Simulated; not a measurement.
Starting structure for a constructed model of the (111) surface of fcc Ir, a layer of Mn in place of the second plane (bottom of the slab: a bare face, its two planes held).

```
CELL_PARAMETERS angstrom
      2.73720     0.00000     0.00000
     -1.36860     2.37048     0.00000
      0.00000     0.00000    27.50000
ATOMIC_POSITIONS crystal
  Ir 0.33333 0.66667 0.29726
  Ir 0.66667 0.33333 0.37853
  Ir 0.00000 0.00000 0.45980
  Ir 0.33333 0.66667 0.54107
  Mn 0.66667 0.33333 0.62190
  Ir 0.00000 0.00000 0.70274
```

The numbers are results of PBE (plane waves to 420 eV, PAW), not measurements.

Model: 6-atom slab, 11.2 Å thick at the start with caps and adatoms (thin: gaps and levels are the slab's own), 16x16x1 mesh, Fermi-Dirac 0.1 eV, dipole correction, 2 atoms held, the rest relaxed; symmetry of the start imposed; spin-polarised with all Mn moments parallel (one Mn a cell; antiferromagnetic order not tried), no spin-orbit, no U. Held atoms (counted from 1): 1, 2.

Q: Which atoms move most when this structure relaxes, how far, and what energy is gained?

A: the energy falls by 0.26 eV. In PBE it is, or lies within 0.01 eV a 1x1 cell of, the lowest of the 2 structures of its composition computed so far; larger cells were not tried. Moves over a fifth of the largest (Å, atoms counted from 1):

```csv
atom,Δx,Δy,Δz
Ir6,0.00,0.00,-0.35
Mn5,0.00,0.00,-0.12
```

Path of the relaxation:

| step | E − E_final (eV) | largest force component (eV/Å) |
|---|---|---|
| 1 | 0.256 | 1.331 |
| 2 | 0.040 | 0.427 |
| 3 | 0.006 | 0.245 |
| 4 | 0.000 | 0.009 |
| 5 | 0.000 | 0.009 |
